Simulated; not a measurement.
```xyz
3
Lattice="0.0000 4.1156 4.1156 4.1156 0.0000 4.1156 4.1156 4.1156 0.0000" Properties=species:S:1:pos:R:3 pbc="T T T"
K      6.1733     6.1733     6.1733
K      2.0578     2.0578     2.0578
Te     0.0000     0.0000     0.0000
```

The cell is a database entry relaxed within its symmetry; it need not be the phase found at ambient conditions. Dynamical quadrupoles are not included in the interpolation of the phonons between the solved wave vectors. Spin-orbit coupling is not included.

**Question.** By how much do the lattice constants and the volume change from 300 K to 575 K (the quasi-harmonic free energy, DFT at the PBE level), and how far does the bulk modulus soften?

**Answer.** a by 1.11 %, the volume by 3.37 %; B_T goes from 11.1 to 9.1 GPa. The crystal is held in this phase throughout; melting and phase transitions are not modelled.
